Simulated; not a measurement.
Start of a relaxation of AlN 7H (hcchhch) (a stacking that need not occur in nature):

```
CELL_PARAMETERS angstrom
      3.11347     0.00000     0.00000
     -1.55674     2.69635     0.00000
      0.00000     0.00000    17.79497
ATOMIC_POSITIONS crystal
  Al 0.00000 0.00000 0.00000
  N  0.00000 0.00000 0.10714
  Al 0.66667 0.33333 0.14286
  N  0.66667 0.33333 0.25000
  Al 0.33333 0.66667 0.28571
  N  0.33333 0.66667 0.39286
  Al 0.00000 0.00000 0.42857
  N  0.00000 0.00000 0.53571
  Al 0.33333 0.66667 0.57143
  N  0.33333 0.66667 0.67857
  Al 0.00000 0.00000 0.71429
  N  0.00000 0.00000 0.82143
  Al 0.66667 0.33333 0.85714
  N  0.66667 0.33333 0.96429
```

The numbers are results of PBE (plane waves to 420 eV, PAW), not measurements. No spin–orbit coupling. Its k-point mesh 9×9×2, Fermi–Dirac width 0.01 eV.

Held fixed: nothing of the cell; free forces relaxed under 0.01 eV/Å.

Q: What does it relax into, and how much energy is released?

A: The energy falls by 0.015 eV, and the end has space group P3m1, which the start had and the run cannot lower.

```
CELL_PARAMETERS angstrom
      3.12198     0.00000     0.00000
     -1.56099     2.70371     0.00000
      0.00000     0.00000    17.67933
ATOMIC_POSITIONS crystal
  Al 0.00000 0.00000 0.99933
  N  0.00000 0.00000 0.10716
  Al 0.66667 0.33333 0.14169
  N  0.66667 0.33333 0.25015
  Al 0.33333 0.66667 0.28528
  N  0.33333 0.66667 0.39371
  Al 0.00000 0.00000 0.42880
  N  0.00000 0.00000 0.53660
  Al 0.33333 0.66667 0.57110
  N  0.33333 0.66667 0.67894
  Al 0.00000 0.00000 0.71346
  N  0.00000 0.00000 0.82191
  Al 0.66667 0.33333 0.85703
  N  0.66667 0.33333 0.96483
```
